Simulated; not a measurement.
```yaml
crystal:
  lattice:
    - [0.00000, 5.69842, 5.69842]
    - [5.69842, 0.00000, 5.69842]
    - [5.69842, 5.69842, 0.00000]
  atoms:
    - { symbol: Zn, position: [0.99978, 0.99978, 0.00066] }
    - { symbol: Zn, position: [0.99978, 0.99978, 0.49978] }
    - { symbol: Zn, position: [0.98919, 0.50360, 0.00360] }
    - { symbol: Zn, position: [0.99978, 0.50066, 0.49978] }
    - { symbol: Zn, position: [0.50360, 0.98919, 0.00360] }
    - { symbol: Zn, position: [0.50066, 0.99978, 0.49978] }
    - { symbol: Zn, position: [0.50360, 0.50360, 0.00360] }
    - { symbol: Zn, position: [0.50360, 0.50360, 0.48919] }
    - { symbol: Se, position: [0.12552, 0.12552, 0.12448] }
    - { symbol: Se, position: [0.12500, 0.12500, 0.62500] }
    - { symbol: Se, position: [0.12552, 0.62448, 0.12448] }
    - { symbol: Se, position: [0.12552, 0.62448, 0.62552] }
    - { symbol: Se, position: [0.62448, 0.12552, 0.12448] }
    - { symbol: Se, position: [0.62448, 0.12552, 0.62552] }
    - { symbol: S, position: [0.62500, 0.62500, 0.12500] }
    - { symbol: Se, position: [0.62448, 0.62448, 0.62552] }
```

The mixing enthalpy is taken against the end members in the zinc blende type, relaxed in the same cell and mesh.

Level of theory: PBE (plane waves to 420 eV, PAW). Scalar-relativistic, without spin–orbit coupling; PBE gaps are too small against experiment. Its k-point mesh 4×4×4, Fermi–Dirac width 0.01 eV.

### Question
Give the composition and order of this alloy cell, and its volume, bond lengths, mixing enthalpy and gap.

### Answer
A 16-atom cell of Zn(S,Se) started in the zinc blende structure, site fractions S 0.125, Se 0.875, short-range order -0.14 in the first shell of the mixed sites (0 is random, a negative value favours unlike neighbours), space group F-43m at the end, an ordered arrangement that its symmetry holds.
| Item | Value |
|---|---|
| volume per atom | 23.13 Å³ |
| Se–Zn bonds | 2.478 Å on average, from 2.469 to 2.489 (28) |
| S–Zn bonds | 2.396 Å on average, from 2.396 to 2.396 (4) |
| mixing enthalpy per site of the mixed sublattice | 10 meV |
| departure of the mean lattice parameter from Vegard's line | under 0.15 %, inside the noise of the relaxations |
| PBE gap over the mesh and listed points off it | 1.20 eV |
